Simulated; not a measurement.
Starting structure for a constructed model of the (110) surface of bcc W, a layer of In in place of the third plane (bottom of the slab: a bare face, its two planes held).

```yaml
crystal:
  lattice:
    - [2.75768, 0.00000, 0.00000]
    - [-0.91923, 2.59996, 0.00000]
    - [0.00000, 0.00000, 27.50000]
  atoms:
    - { symbol: W, position: [0.50000, 0.50000, 0.29967] }
    - { symbol: W, position: [0.00000, 0.00000, 0.38155] }
    - { symbol: W, position: [0.50000, 0.50000, 0.46342] }
    - { symbol: In, position: [0.00000, 0.00000, 0.54094] }
    - { symbol: W, position: [0.50000, 0.50000, 0.61845] }
    - { symbol: W, position: [0.00000, 0.00000, 0.70033] }
```

Computed with PBE (plane waves to 420 eV, PAW).

Model: 6-atom slab, 11.0 Å thick at the start with caps and adatoms (thin: gaps and levels are the slab's own), 14x14x1 mesh, Fermi-Dirac 0.1 eV, dipole correction, 2 atoms held, the rest relaxed; symmetry of the start imposed; no spin, no spin-orbit, no U. Held atoms (counted from 1): 1, 2.

Question: Which atoms move most when this structure relaxes, how far, and what energy is gained?

Answer: the energy falls by 0.88 eV. In PBE it is, or lies within 0.01 eV a 1x1 cell of, the lowest of the 2 structures of its composition computed so far; subsurface sites and larger cells were not tried. Moves over a fifth of the largest (Å, atoms counted from 1):

| atom | Δx | Δy | Δz |
|---|---|---|---|
| W5 | 0.00 | 0.00 | 0.67 |
| W6 | 0.00 | 0.00 | 0.55 |
| In4 | 0.00 | 0.00 | 0.29 |

Path of the relaxation:

```tsv
step	E − E_final (eV)	largest force component (eV/Å)
1	0.880	3.654
2	0.321	1.018
3	0.138	0.481
4	0.033	0.168
5	0.000	0.015
6	0.000	0.014
```
